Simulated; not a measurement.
CdS: tensor shear ε_yz = +0.14 %

The reference is CdS in the wurtzite structure (space group P6_3mc, No. 186; a = 4.164 Å, c = 6.769 Å). Axes: x lies along a and z along c of the hexagonal cell.

Perturbation: tensor shear ε_yz = +0.14 % (engineering shear γ = 0.0028); the atoms relax only in part in the strained cell (the largest force falls from 0.011 to 0.004 eV/Å), so the shear stress below is somewhat larger in size than for fully relaxed atoms.

Method: r2SCAN/PAW, no spin-orbit coupling, earlier PAW set. Settings: 9×9×5 k-points, 0.05 eV Fermi–Dirac smearing.

```tsv
quantity	base	changed	shift
volume per atom	25.41 Å³	25.41 Å³	0.00 Å³
space group	P6_3mc (No. 186)	Cm (No. 8)	–
energy relative to the base (free energy F)	0 meV/atom	0.0 meV/atom	0.0 meV/atom
pressure (mean of the normal stresses, compression positive)	0.00 GPa	0.00 GPa	0.00 GPa
band gap	1.63 eV	1.63 eV	0.00 eV
gap character	direct at Γ	direct at Γ	–
electron mass	0.15 mₑ along c, 0.16 mₑ across (at Γ)	0.15 mₑ along z, 0.16 mₑ across (at Γ)	–
valence-band top at Γ (three highest levels, from the VBM)	0.00, 0.00, -0.04 eV	0.00, 0.00, -0.04 eV	–
stress (xx, yy, zz, yz, xz, xy; compression positive)	–	(0.00, 0.00, 0.00, -0.05, 0.00, 0.00) GPa	–
```

Cost of the whole job for the changed cell (relaxation, final SCF and bands): roughly 7 core-minutes.

Masses are band curvatures over ±0.01 Å⁻¹ around the edge. Whether these cells are dynamically stable was not tested. k-point labels follow each cell's own Brillouin zone.
